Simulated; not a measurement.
Band offsets of MgS less SrO at a (001) junction, both in the rock salt type on the lattice of SrO, plain interfaces, from a 6/6 superlattice relaxed at PBE. Every level ran on that geometry; hybrids on coarser meshes.

Values marked by level come from PBE (plane waves to 420 eV, PAW); r2SCAN (plane waves to 500 eV, PAW); HSE06 (plane waves to 420 eV, PAW). Geometries and values that name no level are of the first. No spin–orbit coupling; PBE gaps are too small against experiment. Its k-point mesh 7×7×1, Fermi–Dirac width 0.01 eV. HSE06 ran on meshes of its own (6×6×4, 5×5×1); its edges and gaps are taken over the mesh and over extra points off it, mostly where PBE has its edges.

| level | valence offset (eV) | conduction offset (eV) | alignment |
|---|---|---|---|
| PBE | +1.61 | +1.01 | type II |
| r2SCAN | +1.74 | +1.33 | type II |
| HSE06 edges, PBE line-up | … | … | … |
| HSE06 | … | … | – |

Task: What belongs in the gaps?

Result: 
- HSE06 edges, PBE line-up, valence offset (eV): +2.01
- HSE06 edges, PBE line-up, conduction offset (eV): +0.96
- HSE06 edges, PBE line-up, alignment: type II
- HSE06, valence offset (eV): +2.09
- HSE06, conduction offset (eV): +1.03

Against the last row, PBE's valence offset differs by -0.48 eV and its conduction offset by -0.02 eV (PBE less that row).
